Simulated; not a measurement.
Consider this model of amorphous Ga₁₂N₁₂Te₃₆.

```
GaNTe3
1.0
   11.40289     0.06671    -0.16177
    0.06671    11.86020    -0.29268
   -0.16177    -0.29268    11.87662
Ga N Te
12 12 36
Direct
  0.88921   0.16584   0.29981
  0.30949   0.43705   0.31239
  0.52299   0.57832   0.39466
  0.08476   0.28012   0.12642
  0.34592   0.71226   0.14114
  0.32168   0.92917   0.60998
  0.06914   0.64855   0.64578
  0.60370   0.27753   0.40255
  0.54055   0.81017   0.57240
  0.51546   0.09639   0.55227
  0.32179   0.68457   0.49554
  0.45583   0.87198   0.35737
  0.23255   0.60367   0.62283
  0.88246   0.25187   0.44670
  0.36480   0.52621   0.44745
  0.65227   0.16301   0.50382
  0.49028   0.73192   0.43215
  0.95655   0.01527   0.78869
  0.46096   0.95050   0.51456
  0.91614   0.04874   0.86734
  0.86126   0.03343   0.38672
  0.38394   0.77630   0.63654
  0.01812   0.16313   0.20576
  0.32242   0.83002   0.25724
  0.37287   0.23723   0.39827
  0.76006   0.83299   0.64211
  0.93599   0.47439   0.68223
  0.08941   0.47522   0.25380
  0.29682   0.01115   0.15242
  0.66929   0.68620   0.10986
  0.25358   0.45380   0.90836
  0.05337   0.00551   0.13540
  0.12519   0.79244   0.82643
  0.71144   0.47146   0.45732
  0.46541   0.51671   0.18005
  0.65461   0.18025   0.83742
  0.50599   0.45673   0.90933
  0.86277   0.78462   0.02643
  0.04462   0.33397   0.49344
  0.81909   0.12320   0.53217
  0.42673   0.20924   0.73334
  0.67882   0.21945   0.19656
  0.79638   0.42995   0.96590
  0.30071   0.22905   0.06214
  0.47174   0.79196   0.98087
  0.34067   0.67197   0.76184
  0.94190   0.70403   0.46934
  0.13646   0.62910   0.05501
  0.63124   0.94871   0.82750
  0.17186   0.78256   0.34877
  0.29799   0.02546   0.81347
  0.78585   0.45863   0.21706
  0.56042   0.51749   0.69223
  0.79167   0.63563   0.82742
  0.01003   0.32340   0.92013
  0.58811   0.97971   0.20913
  0.13958   0.99192   0.49252
  0.14926   0.18740   0.66349
  0.79225   0.88607   0.32505
  0.29137   0.43589   0.57529
```

Methods: PBE-D3(BJ), scalar-relativistic without spin-orbit coupling, PAW (unnamed code default set, large-core Te); HSE06-D3(BJ), scalar-relativistic without spin-orbit coupling, PAW (unnamed code default set, large-core Te). Neutral PBE cell, which sets geometry, pressure and energy: sampling: a 2×2×2 Γ-centred mesh; Fermi-Dirac width 0.05 eV; no spin polarisation. The usual formal charges (Ga³⁺, N³⁻, Te²⁻) don't balance in this composition, so the level spacing at the Fermi energy parts defect or band states and needn't be the band gap. Exact exchange is cut at the faces of this 11 Å cell, which leaves hybrid gaps a finite-size error.

The cell was made by melting and quenching with the CHGNet potential and then relaxed with DFT. N atoms were pushed apart under 1.9 Å during the dynamics, to hinder bonds among them. The hot cell started wider than the set density and was brought back towards it in steps. It is the lowest in DFT energy of 3 quenches. It is a model cell: composition and starting density were chosen by hand, and all elements were melted together. The geometry includes D3(BJ) dispersion. Its density started from a set value of 5.63 and ended at 5.79 g/cm³. Cooling (nominally 120 K/ps over its main leg) ran many orders faster than in experiment, which tends to leave more defects and strain. A cell of this size samples the disorder only roughly. Volume and shape were free in the relaxation. The cell holds free molecules (1 N2).

Q: Give the pressure and the spacing of the highest filled and lowest empty levels.

A: 
```yaml
Pressure on a 2×2×2 Γ-centred mesh: 0.02 GPa
Largest stress component on that mesh (the relaxation ran on one k-point at (1/4, 1/4, 1/4)): 0.1 GPa
Level spacing at the Fermi energy on a 2×2×2 Γ-centred mesh (PBE): 0.17 eV
Level spacing at the Fermi energy at the zone centre (PBE): 0.33 eV
Level spacing at the Fermi energy at the zone centre (HSE06): 0.66 eV
Distance between the nearest levels spread over more than a fifth of the atoms or a third of the atoms of their main element (six at least) (PBE, zone centre): 0.33 eV
```

Q: At PBE and the zone centre, how localised are the states just below and above the Fermi level (participation number: the atoms over which a state spreads)?

A: The highest filled state is spread over 29.0 atoms' worth, largest on Te32, with weights by element (charge in smoothed Voronoi cells) Te 0.86, N 0.09, Ga 0.05. The lowest empty state is spread over 22.2 atoms' worth, largest on Te48, with weights by element (charge in smoothed Voronoi cells) Te 0.90, Ga 0.06, N 0.04.

So small a spacing is near the smearing width and the bands' dispersion over the mesh, so it is a value of this cell and mesh.

A PBE run started with 1 μB on atoms that lack a bond or may hold spare charge lost its moments; other starts weren't tried.
